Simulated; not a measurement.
Thickness series in BaGaSnH

Take BaGaSnH (space group P3m1, No. 156) as the base.

```yaml
crystal:
  lattice:
    - [4.55493, 0.00000, 0.00000]
    - [-2.27746, 3.94468, 0.00000]
    - [0.00000, 0.00000, 5.24347]
  atoms:
    - { symbol: Ba, position: [0.33333, 0.66667, 0.99968] }
    - { symbol: Ga, position: [0.00000, 0.00000, 0.41523] }
    - { symbol: Sn, position: [0.66667, 0.33333, 0.54476] }
    - { symbol: H, position: [0.00000, 0.00000, 0.08403] }
```

Free-standing slabs (4 atom(s) a layer) normal to the stacking axis with 15 Å of vacuum; in-plane cell relaxed.

Computed with PBE-D3(BJ), PAW, 420 eV (no spin-orbit coupling).

Computed cases, in order: 1 layer; 2 layers; 3 layers; 4 layers.

Between which two neighbouring cases does the band gap open or close?

Between 1 layer (0.19 eV) and 2 layers (zero). The whole series: 1 layer: 0.19 eV; 2 layers: zero; 3 layers: zero; 4 layers: zero.

The single layer rearranged as it relaxed: its hydrogen left the gallium and moved to the outer side of the barium plane, while in the thicker slabs the hydrogen at that face stays next to gallium. The change in gap therefore reflects a change of structure as well as of thickness. Stability against distortions was not tested. All final runs are without spin polarisation. The zero or small gap of BaGaSnH can change with the level of theory.
